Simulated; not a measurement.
An input (PBE, no spin-orbit coupling, earlier PAW set):

Input:
```yaml
crystal:
  lattice:
    - [4.4311130135, 0, 0]
    - [0, 4.4311130135, 0]
    - [0, 0, 4.405412558]
  atoms:
    - { symbol: Co, position: [0.1450199008, 0.1450199008, 0.1450199008] }
    - { symbol: Co, position: [0.6450199008, 0.3549800992, 0.8549800992] }
    - { symbol: Co, position: [0.8549800992, 0.6450199008, 0.3549800992] }
    - { symbol: Co, position: [0.3549800992, 0.8549800992, 0.6450199008] }
    - { symbol: Si, position: [0.8431563525, 0.8431563525, 0.8431563525] }
    - { symbol: Si, position: [0.3431563525, 0.6568436475, 0.1568436475] }
    - { symbol: Si, position: [0.1568436475, 0.3431563525, 0.6568436475] }
    - { symbol: Si, position: [0.6568436475, 0.1568436475, 0.3431563525] }
basis: { ecutwfc: 420, ecutrho_ratio: 4, xc_grid: 2, fft_grid_basis: typed }
kpoints: { mp_grid: { grid: [11, 11, 11] } }
hamiltonian:
  xc: pbe
  dispersion: none
  pseudopotentials: { paw: { folder: ./paw }, kind: paw }
scf: { occupations: { method: fermi_dirac, width: 0.05 }, convergence: { dr2_threshold: 0.0000000008 } }
relax: { f_tol: 0.005, max_steps: 50 }
output: { forces: true, stress: true }
checkpoint: { write: state.ck, write_every: 1000 }
```

### Question
Which symmetry and how many k-points will the program report, and about how many plane waves at Γ?

### Answer
Space group P212121 (ITA 19) with 4 operations, k-points 216 of 1331, and 1743 plane waves at Γ.

### Question
And the final pressure?

### Answer
1.30 GPa (compression positive).

The cells carry an imposed strain or load. Whether these cells are dynamically stable was not tested. All final runs are without spin polarisation. The cell was made from CoSi (space group P2_13, No. 198; non-magnetic) by this change: uniaxial strain ε_zz = −0.58 %.
